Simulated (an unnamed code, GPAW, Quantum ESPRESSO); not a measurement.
Code comparison for a (001) slab of CaSi2 (cut from a parent of space group no. 166; 9 atoms in the cell)

Self-consistent single point.

```
CELL_PARAMETERS angstrom
      3.83826     0.00000     0.00000
     -1.91913     3.32403     0.00000
      0.00000     0.00000    28.87980
ATOMIC_POSITIONS crystal
  Ca 0.00000 0.00000 0.68278
  Ca 0.66667 0.33333 0.31722
  Ca 0.33333 0.66667 0.50000
  Si 0.66667 0.33333 0.75762
  Si 0.00000 0.00000 0.24238
  Si 0.33333 0.66667 0.39207
  Si 0.66667 0.33333 0.42516
  Si 0.00000 0.00000 0.57484
  Si 0.33333 0.66667 0.60794
```

All programs got the same cell, k-point mesh and kind of occupations (in the unnamed code's words: kpoints.mp_grid.grid = 8 8 1; scf.occupations.method = fermi_dirac; scf.occupations.width = 0.1 eV); potentials, basis and cutoffs are each program's usual ones.

```
code                                                       model  largest force (eV/Å)   cutoff
----------------  ----------------------------------------------  --------------------  -------
Quantum ESPRESSO  PBE, GBRV 1.5 ultrasoft (PBE) pseudopotentials                 0.193    40 Ry
GPAW                PBE, GPAW PAW datasets PBE (gpaw-data 1.0.1)                 0.202   550 eV
unnamed                                           PBE, PAW files                 0.196  default
```

Size of the force on each atom (eV/Å):

```
code                Ca1    Ca2    Ca3    Si4    Si5    Si6    Si7    Si8    Si9
----------------  -----  -----  -----  -----  -----  -----  -----  -----  -----
Quantum ESPRESSO  0.193  0.193  0.000  0.009  0.009  0.118  0.072  0.072  0.118
GPAW              0.202  0.202  0.000  0.028  0.028  0.100  0.091  0.091  0.100
unnamed           0.196  0.196  0.000  0.009  0.009  0.116  0.073  0.073  0.116
```

The spread over the programs that give each value: largest force within 0.010 eV/Å.

The starting cell comes from a database of computed structures (which also holds hypothetical and non-ambient phases and stackings), without a prior relaxation at this level. The slab is cut from that crystal, and its faces are unrelaxed. On the unnamed code's run: Spin polarisation is off, though cut faces can carry moments; the slab shows no gap.

**Question.** Why do the programs differ, and what cannot be compared?

**Answer.** Differences of this kind can come from the potentials, where these differ, and from what each basis and cutoff leave unconverged. The zero of total energies and Fermi levels follows the potentials and each program's conventions, so they are not compared here.

Left out of this page: ABINIT (stopped by limits of time or memory).

The unnamed code is a first-principles code.

Keys are those of the unnamed code.
